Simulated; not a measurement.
Start of a relaxation of ZnO-ML on ZnO-ML (ZnO-ML a predicted or substrate-bound sheet, here free):

```yaml
crystal:
  lattice:
    - [3.27111, 0.00000, 0.00000]
    - [-1.63556, 2.83287, 0.00000]
    - [0.00000, 0.00000, 21.35000]
  atoms:
    - { symbol: Zn, position: [0.33333, 0.66667, 0.42155] }
    - { symbol: O, position: [0.66667, 0.33333, 0.42155] }
    - { symbol: Zn, position: [0.33333, 0.66667, 0.57845] }
    - { symbol: O, position: [0.00000, 0.00000, 0.57845] }
```

These are PBE (plane waves to 420 eV, PAW) values and carry that method's errors. Spin–orbit coupling is left out. Its k-point mesh 12×12×1, Fermi–Dirac width 0.01 eV. A dipole correction is on.

Without a dispersion term the force test is met over a range of spacings. Held fixed: the whole cell; free forces relaxed under 0.012 eV/Å.

Task: What does it relax into, and how much energy is released?

Result: The energy falls by 0.009 eV, and the end has space group P-3m1, which the start had and the run cannot lower; the largest move of an atom within the cell is 0.256 Å (O2).

```yaml
crystal:
  lattice:
    - [3.27111, 0.00000, 0.00000]
    - [-1.63556, 2.83287, 0.00000]
    - [0.00000, 0.00000, 21.35000]
  atoms:
    - { symbol: Zn, position: [0.33333, 0.66667, 0.40988] }
    - { symbol: O, position: [0.66667, 0.33333, 0.40957] }
    - { symbol: Zn, position: [0.33333, 0.66667, 0.59012] }
    - { symbol: O, position: [0.00000, 0.00000, 0.59043] }
```
